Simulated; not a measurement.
Response to strain in Al

Base system: Al in the fcc (Cu type) structure (space group Fm-3m, No. 225; relaxed with 0.1 eV smearing).

```
Al
1.0
    0.00000     2.02062     2.02062
    2.02062     0.00000     2.02062
    2.02062     2.02062     0.00000
Al
1
Direct
  0.00000   0.00000   0.00000
```

Cartesian axes are those of the cell as printed.

Strains are applied to the cell and any free atomic positions relax; under biaxial strain the out-of-plane vector relaxes too.

The values are results of PBE (PAW; 420 eV plane waves; no spin-orbit coupling), not measurements.

Candidates:
(a) biaxial strain +2.08 %, plane normal [111], relaxed out of plane
(b) biaxial strain −1.25 %, plane normal [111], relaxed out of plane
(c) biaxial strain +1.67 %, plane normal [111], relaxed out of plane
(d) biaxial strain +2.50 %, plane normal [111], relaxed out of plane
(e) biaxial strain +0.83 %, plane normal [111], relaxed out of plane

Task: Order them by out-of-plane strain, highest first.

Result: (b) biaxial strain −1.25 %, plane normal [111], relaxed out of plane (+1.29 %), (e) biaxial strain +0.83 %, plane normal [111], relaxed out of plane (-0.85 %), (c) biaxial strain +1.67 %, plane normal [111], relaxed out of plane (-1.64 %), (a) biaxial strain +2.08 %, plane normal [111], relaxed out of plane (-1.99 %), (d) biaxial strain +2.50 %, plane normal [111], relaxed out of plane (-2.33 %)

Whether these cells are dynamically stable was not tested.
